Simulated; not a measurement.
Adsorption energy and surface dipole of one H2 on a sheet of graphene (4 atoms a cell), at the in-plane lattice given, started with H 1.1 Å from C, as 2 H, worked from the runs' numbers; total energies count from the potentials' own zero.

End structure:

```xyz
6
Lattice="5.0200 0.0000 0.0000 -1.2550 2.1737 0.0000 0.0000 0.0000 18.5000" Properties=species:S:1:pos:R:3 pbc="T T T"
C      0.0002    -0.0014     8.3232
C     -0.0028     1.4461     7.9975
C      2.5108    -0.0012     8.3184
C      2.5080     1.4464     7.9937
H      0.0027     0.0002     9.4779
H      2.5178     0.0028     9.4729
```

Computed with PBE with D3(BJ) dispersion (plane waves to 420 eV, PAW).

Slab: 6 atoms; k 7x13x1, smearing 0.05 eV, dipole-corrected; all atoms relaxed; started from hand-built positions, free host atoms shaken by 0.03 Å; spin-polarised (start moments in μB, atoms counted from 1: C2 1, C4 -1), no spin-orbit, no U. At the end it is bonded to 2 C. Both H sit on the same side, over carbons of one sublattice, and the run ended antiferromagnetic, with moments of about ±0.31 μB on the two bare C. Ferromagnetic order or other arrangements of the hydrogen can lie lower, so the energy below belongs to this state only.

```tsv
quantity	value
slab with the adsorbate	-1032.493 eV
clean slab, same cell and mesh	-1004.040 eV
reference, H2(g)	-31.747 eV
area of the cell	10.91 Å²
change of the step from the bottom to the top vacuum level	-1.153 eV
```

Problem. What is the adsorption energy against this reference?

Solution. E(slab + adsorbate) − E(slab) − E(reference) = 3.29 eV, so in this state the adsorbate is less stable than in the reference, at a coverage of 9.16 a nm².

Problem. What dipole does adsorption add to the slab along the outward normal (Helmholtz relation, ε₀ = 0.005526 e/(V·Å))?

Solution. p = −ε₀·A·ΔV = 0.070 e·Å = 0.33 D; its positive end points to the vacuum, which lowers the vacuum level.
